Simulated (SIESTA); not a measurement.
Input and output of a relaxation of cell and atoms for CaMg2 (P-3m1, 6 atoms in the cell) (SIESTA).

Computed with LDA PW92, numerical atomic orbitals DZP, PseudoDojo LDA standard norm-conserving potentials (rewritten from UPF to PSML) in SIESTA 5.4.2.

```
CaMg2
1.0
    3.44507     0.00000     0.00000
   -1.72253     2.98352     0.00000
    0.00000     0.00000    16.88730
Ca Mg
2 4
Direct
  0.66667   0.33333   0.09557
  0.33333   0.66667   0.90443
  0.33333   0.66667   0.26599
  0.66667   0.33333   0.73401
  0.66667   0.33333   0.42201
  0.33333   0.66667   0.57799
```

Reference input (self-consistent single point, DFT, LDA PW92, numerical atomic orbitals DZP, PseudoDojo LDA standard norm-conserving potentials (rewritten from UPF to PSML)): XC.functional = LDA; XC.authors = PW92; potentials = PseudoDojo LDA standard; PAO.BasisSize = DZP; PAO.EnergyShift = 0.01 Ry; MeshCutoff = 400 Ry; kgrid.MonkhorstPack = 8 8 2; OccupationFunction = MP; OccupationMPOrder = 0; ElectronicTemperature = 100 meV; MaxSCFIterations = 150; SCF.Mixer.Method = Pulay. This run's input differs from it in these lines:

```diff
@@ -46,2 +46,7 @@
 Diag.ParallelOverK           true
+MD.TypeOfRun                 FIRE
+MD.Steps                     40
+MD.MaxForceTol               0.02 eV/Ang
+MD.VariableCell              true
+MD.MaxStressTol              0.05 GPa
 WriteForces                  true
```

Output, abridged:

```
        iscf     Eharris(eV)        E_KS(eV)     FreeEng(eV)     dDmax    Ef(eV) dHmax(eV)
   scf:    1    -8535.107784    -8548.651247    -8548.657848  0.751641 -2.998493  5.915036
   scf:    2    -8548.131106    -8548.742608    -8548.749125  0.126048 -2.994939  4.002236
   scf:    3    -8548.932165    -8548.945745    -8548.952334  0.059951 -3.016860  3.242210
   scf:    4    -8549.199547    -8549.092522    -8549.099353  0.129300 -3.091262  1.249019
   scf:    5    -8549.123293    -8549.115948    -8549.122060  0.043124 -3.121552  0.094983
   [... 5 lines left out ...]
   scf:   11    -8549.117336    -8549.117335    -8549.123574  0.000124 -3.125565  0.001562
   scf:   12    -8549.117336    -8549.117335    -8549.123574  0.000060 -3.125702  0.000529
   scf:   13    -8549.117336    -8549.117336    -8549.123574  0.000014 -3.125704  0.000210
   scf:   14    -8549.117336    -8549.117336    -8549.123574  0.000004 -3.125709  0.000103
SCF Convergence by DM+H criterion
max |DM_out - DM_in|         :     0.0000042680
max |H_out - H_in|      (eV) :     0.0001027155
SCF cycle converged after 14 iterations

Using DM_out to compute the final energy and forces

siesta: E_KS(eV) =            -8549.1173

siesta: E_KS - E_eggbox =     -8549.1173

siesta: Atomic forces (eV/Ang):
     1   -0.000002    0.000001    0.384512
     2    0.000002   -0.000001   -0.384512
     3    0.000003   -0.000002    0.383321
     4   -0.000003    0.000002   -0.383323
     5   -0.000004    0.000002   -0.034734
     6    0.000003   -0.000002    0.034736
   Tot   -0.000001   -0.000000   -0.000000
   Max    0.384512
   Res    0.181350    sqrt( Sum f_i^2 / 3N )
   Max    0.384512    constrained

   [... lines left out ...]
siesta: Pressure (static):         21.53771257  kBar
siesta: Pressure (total):         21.53771257  kBar
No target stress found, assuming hydrostatic MD.TargetPressure.
Target stress (kBar)
outcell: Cell volume (Ang**3)        :    186.2692
        iscf     Eharris(eV)        E_KS(eV)     FreeEng(eV)     dDmax    Ef(eV) dHmax(eV)
siesta: Pressure (static):          0.00031527  kBar
siesta: Pressure (total):          0.00031527  kBar
outcell: Cell volume (Ang**3)        :    186.2692
siesta: FreeEng =     -8549.421061
   [... lines left out ...]
siesta:     0.000126    0.000000    0.000000
siesta:     0.000000    0.000126   -0.000000
siesta:     0.000000   -0.000000   -0.000253

siesta: Cell volume =        186.269224 Ang**3

siesta: Pressure (static):
siesta:                Solid            Molecule  Units
siesta:           0.00000000          0.00000089  Ry/Bohr**3
siesta:           0.00000020          0.00008168  eV/Ang**3
siesta:           0.00031527          0.13086921  kBar
```

The run converged. 

Summary of the result:
```
Quantity                                                                                    Result
------------------------------------  ------------------------------------------------------------
Free energy E − TS                                                                   -8549.4211 eV
Fermi level (on the code's own zero)                                                      -3.07 eV
Pressure                                                                                  0.00 GPa
Largest force (vector length)                                                           0.004 eV/Å
Final cell                            a = b = 3.6194 Å, c = 16.4183 Å, α = β = 90.00°, γ = 120.00°
Final volume per atom                                                                     31.04 Å³
Relaxation steps                                                                                29
```

The starting cell comes from a database of computed structures, without a prior relaxation at this level. It is a hypothetical stacking, not the hexagonal Laves phase (C14, P6₃/mmc) in which CaMg2 is known. The cell grows from 173.6 to 186.3 Å³, although LDA usually gives metals too small a volume. The DZP basis is small here (54 orbitals for 6 atoms, none of d type on Ca), so the final cell shouldn't be taken as the basis-converged LDA result.

Cost on one core of a shared machine: roughly 9 min.
